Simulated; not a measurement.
A structure of (SrTiO3)1/(SrZrO3)7 cubic perovskite (001) superlattice on KTaO3 (SrZrO3 held in this type, which need not be the stable form; untilted and non-polar, as the cell's symmetry holds it, where a distortion can lie lower) off equilibrium:

```xyz
40
Lattice="4.0246 0.0000 0.0000 0.0000 4.0246 0.0000 0.0000 0.0000 33.7077" Properties=species:S:1:pos:R:3 pbc="T T T"
Sr     0.0000     0.0000     0.0000
O      2.0123     2.0123     0.0000
Ti     2.0123     2.0123     1.9359
O      2.0123     0.0000     1.9359
O      0.0000     2.0123     1.9359
Sr     0.0000     0.0000     3.8718
O      2.0123     2.0123     3.8718
Zr     2.0123     2.0123     6.0029
O      2.0123     0.0000     6.0029
O      0.0000     2.0123     6.0029
Sr     0.0000     0.0000     8.1341
O      2.0123     2.0123     8.1341
Zr     2.0123     2.0123    10.2652
O      2.0123     0.0000    10.2652
O      0.0000     2.0123    10.2652
Sr     0.0000     0.0000    12.3964
O      2.0123     2.0123    12.3964
Zr     2.0123     2.0123    14.5275
O      2.0123     0.0000    14.5275
O      0.0000     2.0123    14.5275
Sr     0.0000     0.0000    16.6586
O      2.0123     2.0123    16.6586
Zr     2.0123     2.0123    18.7898
O      2.0123     0.0000    18.7898
O      0.0000     2.0123    18.7898
Sr     0.0000     0.0000    20.9209
O      2.0123     2.0123    20.9209
Zr     2.0123     2.0123    23.0521
O      2.0123     0.0000    23.0521
O      0.0000     2.0123    23.0521
Sr     0.0000     0.0000    25.1832
O      2.0123     2.0123    25.1832
Zr     2.0123     2.0123    27.3143
O      2.0123     0.0000    27.3143
O      0.0000     2.0123    27.3143
Sr     0.0000     0.0000    29.4455
O      2.0123     2.0123    29.4455
Zr     2.0123     2.0123    31.5766
O      2.0123     0.0000    31.5766
O      0.0000     2.0123    31.5766
```

The numbers are results of PBE (plane waves to 420 eV, PAW), not measurements. Spin–orbit coupling is left out; the runs are not spin-polarised. Its k-point mesh 6×6×1, Fermi–Dirac width 0.01 eV.

**Question.** What forces act on the atoms (eV/Å, in the order given), and what is the pressure?

**Answer.** 
| atom | Fx | Fy | Fz |
|---|---|---|---|
| Sr1 | 0.000 | 0.000 | 0.183 |
| O2 | 0.000 | 0.000 | -0.139 |
| Ti3 | 0.000 | 0.000 | 0.000 |
| O4 | 0.000 | 0.000 | 0.000 |
| O5 | 0.000 | 0.000 | 0.000 |
| Sr6 | 0.000 | 0.000 | -0.183 |
| O7 | 0.000 | 0.000 | 0.139 |
| Zr8 | 0.000 | 0.000 | 0.145 |
| O9 | 0.000 | 0.000 | 0.016 |
| O10 | 0.000 | 0.000 | 0.016 |
| Sr11 | 0.000 | 0.000 | -0.019 |
| O12 | 0.000 | 0.000 | -0.031 |
| Zr13 | 0.000 | 0.000 | 0.001 |
| O14 | 0.000 | 0.000 | 0.001 |
| O15 | 0.000 | 0.000 | 0.001 |
| Sr16 | 0.000 | 0.000 | -0.001 |
| O17 | 0.000 | 0.000 | -0.002 |
| Zr18 | 0.000 | 0.000 | 0.000 |
| O19 | 0.000 | 0.000 | 0.000 |
| O20 | 0.000 | 0.000 | 0.000 |
| Sr21 | 0.000 | 0.000 | 0.000 |
| O22 | 0.000 | 0.000 | 0.000 |
| Zr23 | 0.000 | 0.000 | 0.000 |
| O24 | 0.000 | 0.000 | 0.000 |
| O25 | 0.000 | 0.000 | 0.000 |
| Sr26 | 0.000 | 0.000 | 0.000 |
| O27 | 0.000 | 0.000 | 0.000 |
| Zr28 | 0.000 | 0.000 | 0.000 |
| O29 | 0.000 | 0.000 | 0.000 |
| O30 | 0.000 | 0.000 | 0.000 |
| Sr31 | 0.000 | 0.000 | 0.001 |
| O32 | 0.000 | 0.000 | 0.002 |
| Zr33 | 0.000 | 0.000 | -0.001 |
| O34 | 0.000 | 0.000 | -0.001 |
| O35 | 0.000 | 0.000 | -0.001 |
| Sr36 | 0.000 | 0.000 | 0.019 |
| O37 | 0.000 | 0.000 | 0.031 |
| Zr38 | 0.000 | 0.000 | -0.145 |
| O39 | 0.000 | 0.000 | -0.016 |
| O40 | 0.000 | 0.000 | -0.016 |

Pressure: 8.03 GPa.
